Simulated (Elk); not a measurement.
Input and output of a self-consistent single point for Ti2HC (R-3m, 4 atoms in the cell) (Elk)

Computed with Elk 10.2.4 with LDA (PW92), all-electron FP-LAPW, Elk's shipped species files, APW+lo basis with extra local orbitals.

Input:

```
tasks
  0

tforce
  .true.

rgkmax
  8.0

gmaxvr
  18.0

lmaxapw
  10

lmaxo
  8

nxlo
  2

lorbcnd
  .true.

lradstp
  2

nrmtscf
  2.0

lmaxi
  4

stype
  0

swidth
  0.00183747

maxscl
  100

scale
  9.670358888

avec
    0.3025560275    0.1746808039    0.9369879759
   -0.3025560275    0.1746808039    0.9369879759
    0.0000000000   -0.3493616078    0.9369879759

sppath
  './'

atoms
  3
  'Ti.in'
  2
  0.7560570000  0.7560570000  0.7560570000    0.0 0.0 0.0
  0.2439430000  0.2439430000  0.2439430000    0.0 0.0 0.0
  'H.in'
  1
  0.0000000000  0.0000000000  0.0000000000    0.0 0.0 0.0
  'C.in'
  1
  0.5000000000  0.5000000000  0.5000000000    0.0 0.0 0.0

ngridk
  7 7 7
```

The program printed (abridged):

```
│ Elk code version 10.2.4 │

All units are atomic (Hartree, Bohr, etc.)

│ Ground-state run starting from atomic densities │

Lattice vectors :
   2.925825370       1.689226065       9.061010001
  -2.925825370       1.689226065       9.061010001
   0.000000000      -3.378452129       9.061010001

Unit cell volume      :    268.6977535
Brillouin zone volume :   0.9231570054

Muffin-tin inner radius fraction :   0.1000000000E-01

Nuclei treated as point charges

Species :    1 (Ti)
 parameters loaded from : Ti.in
 name : titanium
 nuclear charge    :   -22.00000000
 electronic charge :    22.00000000
 atomic mass :    87256.20310
 muffin-tin radius :    2.244714761
 number of radial points in muffin-tin :    999
 atomic positions (lattice), magnetic fields (Cartesian) :
   1 :  -0.24394300 -0.24394300 -0.24394300    0.00000000  0.00000000  0.00000000
   2 :   0.24394300  0.24394300  0.24394300    0.00000000  0.00000000  0.00000000

Species :    2 (H)
 parameters loaded from : H.in
 name : hydrogen
 nuclear charge    :   -1.000000000
 electronic charge :    1.000000000
 atomic mass :    1837.362219
 muffin-tin radius :    1.400000000
 number of radial points in muffin-tin :    399
 atomic positions (lattice), magnetic fields (Cartesian) :
   1 :   0.00000000  0.00000000  0.00000000    0.00000000  0.00000000  0.00000000

Species :    3 (C)
 parameters loaded from : C.in
 name : carbon
 nuclear charge    :   -6.000000000
 electronic charge :    6.000000000
 atomic mass :    21894.16672
 muffin-tin radius :    1.683536071
 number of radial points in muffin-tin :    599
 atomic positions (lattice), magnetic fields (Cartesian) :
   1 :   0.50000000  0.50000000  0.50000000    0.00000000  0.00000000  0.00000000

Total number of atoms per unit cell :    4

Spin treatment :
 spin-unpolarised

Number of Bravais lattice symmetries :   12
Number of crystal symmetries         :   12
Crystal has inversion symmetry
   [... lines left out ...]
 potential will be trimmed for |G| > 2 gkmax
Constant for pseudocharge density :   10
Radial integration step length :    2

G-vector grid sizes :     56    56    56
Number of G-vectors :    26517

Maximum angular momentum used for
 APW functions                      :   10
 outer part of muffin-tin           :    8
 inner part of muffin-tin           :    4

Total nuclear charge    :   -51.00000000
Total core charge       :    22.00000000
Total valence charge    :    29.00000000
Total excess charge     :    0.000000000
Total electronic charge :    51.00000000

Effective Wigner radius, rₛ :    1.079448060

Number of empty states         :   16
Total number of valence states :   31
Total number of core states    :   22

Conduction state local-orbitals added automatically
Total number of local-orbitals :  415

Exchange-correlation functional :      3     0     0
 Perdew-Wang/Ceperley-Alder, Phys. Rev. B 45, 13244 (1992)
 gradient requirement :    0
 local density approximation (LDA)

Smearing type :    0
 Gaussian
Smearing width :   0.1837470000E-02
Effective electronic temperature (K) :    580.2271348

Mixing type :    3
 Broyden mixing, J. Phys. A: Math. Gen. 17, L317 (1984)

Kohn-Sham potential initialised from atomic data
│ Self-consistent loop started │
│ Loop number : 1 │
 total energy                :     -1741.56116703
│ Loop number : 2 │
 total energy                :     -1741.69857830
RMS change in Kohn-Sham potential (target) :   0.2319535890     (  0.1000000000E-05)
Absolute change in total energy (target)   :   0.1374112742     (  0.1000000000E-03)
│ Loop number : 3 │
 total energy                :     -1742.91329537
RMS change in Kohn-Sham potential (target) :   0.1525176933     (  0.1000000000E-05)
Absolute change in total energy (target)   :    1.249069880     (  0.1000000000E-03)
│ Loop number : 4 │
 total energy                :     -1743.14639739
RMS change in Kohn-Sham potential (target) :   0.1097415078     (  0.1000000000E-05)
Absolute change in total energy (target)   :   0.5453694940     (  0.1000000000E-03)
│ Loop number : 5 │
 total energy                :     -1742.95567639
RMS change in Kohn-Sham potential (target) :   0.6032397241E-01 (  0.1000000000E-05)
Absolute change in total energy (target)   :   0.5437862338E-01 (  0.1000000000E-03)
   [... lines left out ...]
Absolute change in total energy (target)   :   0.7517047476E-02 (  0.1000000000E-03)
│ Loop number : 13 │
 total energy                :     -1742.52182670
RMS change in Kohn-Sham potential (target) :   0.5001831022E-05 (  0.1000000000E-05)
Absolute change in total energy (target)   :   0.2643847917E-02 (  0.1000000000E-03)
│ Loop number : 14 │
 total energy                :     -1742.52214128
RMS change in Kohn-Sham potential (target) :   0.1219002471E-05 (  0.1000000000E-05)
Absolute change in total energy (target)   :   0.9755442757E-03 (  0.1000000000E-03)
│ Loop number : 15 │
 total energy                :     -1742.52214916
RMS change in Kohn-Sham potential (target) :   0.4270638845E-06 (  0.1000000000E-05)
Absolute change in total energy (target)   :   0.2517666205E-03 (  0.1000000000E-03)
│ Loop number : 16 │
 total energy                :     -1742.52213413
RMS change in Kohn-Sham potential (target) :   0.1670469059E-06 (  0.1000000000E-05)
Absolute change in total energy (target)   :   0.4791568995E-04 (  0.1000000000E-03)
Convergence targets achieved

│ Loop number : 17 │

Energies :
 Fermi                       :     0.362082259778
 sum of eigenvalues          :     -1009.10888988
 electron kinetic            :      1757.29366144
 core electron kinetic       :      1612.18183775
 Coulomb                     :     -3413.62789422
 Coulomb potential           :     -2652.41151160
 nuclear-nuclear             :     -246.760600294
 electron-nuclear            :     -3681.32307625
 Hartree                     :      514.455782325
 Madelung                    :     -2087.42213842
 xc potential                :     -113.991039721
 exchange                    :     -82.1265304379
 correlation                 :     -4.06136466008
 total energy                :     -1742.52212788

Density of states at Fermi energy :    97.36819367
 (states/Hartree/unit cell)

Estimated indirect band gap :   0.9947749590E-03
 from k-point     29 to k-point     30
Estimated direct band gap   :   0.1364761653E-01
 at k-point     39

Charges :
 core                        :    22.00000000
 valence                     :    29.00000000
 interstitial                :    4.837130004
 muffin-tins (core leakage)
  species :    1 (Ti)
   atom    1                 :    20.18827721     (  0.3517010683E-08)
   atom    2                 :    20.18827721     (  0.3517010683E-08)
  species :    2 (H)
   atom    1                 :   0.7690878140     (   0.000000000    )
  species :    3 (C)
   atom    1                 :    5.017227767     (  0.1141263759E-04)
 total in muffin-tins        :    46.16287000
 total calculated charge     :    51.00009551
 total charge                :    51.00000000
 error                       :   0.9551398535E-04

│ Self-consistent loop stopped │

Forces :
 species :    1 (Ti)
  atom :    1
   Hellmann-Feynman          :    -0.00000000    0.00000000    0.00522483
   IBS                       :     0.00000000   -0.00000000    0.00139162
   total force               :    -0.00000000    0.00000000    0.00661644
   total magnitude           :     0.00661644
  atom :    2
   Hellmann-Feynman          :     0.00000000   -0.00000000   -0.00522483
   IBS                       :    -0.00000000    0.00000000   -0.00139162
   total force               :     0.00000000   -0.00000000   -0.00661644
   total magnitude           :     0.00661644
 species :    2 (H)
  atom :    1
   Hellmann-Feynman          :     0.00000000    0.00000000   -0.00000000
   IBS                       :     0.00000000    0.00000000    0.00000000
   total force               :     0.00000000    0.00000000    0.00000000
   total magnitude           :     0.00000000
 species :    3 (C)
  atom :    1
   Hellmann-Feynman          :     0.00000000    0.00000000    0.00000000
   IBS                       :    -0.00000000    0.00000000   -0.00000000
   total force               :     0.00000000    0.00000000   -0.00000000
   total magnitude           :     0.00000000
```

The run converged in 17 iterations. The count includes the last loop, which Elk runs after its targets are met.

The starting cell comes from a database of computed structures (which also holds hypothetical and non-ambient phases and stackings), without a prior relaxation at this level. Spin polarisation is off. Values depend on the basis (sphere radii, cutoffs, local orbitals), which need not be converged. The log's line on a gap gives a spacing of levels on this mesh, which the program prints for metals too.

Cost on one core of a shared machine: roughly 5 min.
